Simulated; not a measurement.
## A computed series for SiS2: response to strain

Take SiS₂ (space group I-42d, No. 122; a = 5.652 Å, c = 8.719 Å) as the base. Axes: x, y, z lie along a, b, c of the conventional cell.

Strains are applied to the cell and any free atomic positions relax; under biaxial strain the out-of-plane vector relaxes too.

The values are results of PBE (PAW; 420 eV plane waves; scalar-relativistic without spin-orbit coupling), earlier PAW set, not measurements.

Notes on the quantities. energy relative to the base: free energy F; pressure: mean of the normal stresses, compression positive.

| change | band gap | smallest direct gap | energy relative to the base | electron mass | pressure |
|---|---|---|---|---|---|
| base | 3.27 eV | 3.29 eV | 0 meV/atom | – | 0.00 GPa |
| biaxial strain −1.06 %, plane normal [001], relaxed out of plane | 3.22 eV | 3.25 eV | +0.4 meV/atom | 0.44 mₑ out of plane, 0.65 mₑ in plane (off the special points) | 0.18 GPa |
| biaxial strain +4.43 %, plane normal [001], relaxed out of plane | 3.38 eV | – | +6.9 meV/atom | – | -0.72 GPa |
| uniaxial strain ε_xx = −0.38 % | 3.26 eV | 3.28 eV | +0.1 meV/atom | 0.68 mₑ along x, 0.64 mₑ along y, 0.44 mₑ along z (off the special points) | 0.09 GPa |
| tensor shear ε_yz = −0.50 % | 3.27 eV | 3.29 eV | +0.2 meV/atom | 0.65 mₑ along x, 0.70 mₑ along y, 0.44 mₑ along z (off the special points) | 0.01 GPa |

Masses are band curvatures over ±0.01 Å⁻¹ around the edge. Whether these cells are dynamically stable was not tested. k-point labels follow each cell's own Brillouin zone.
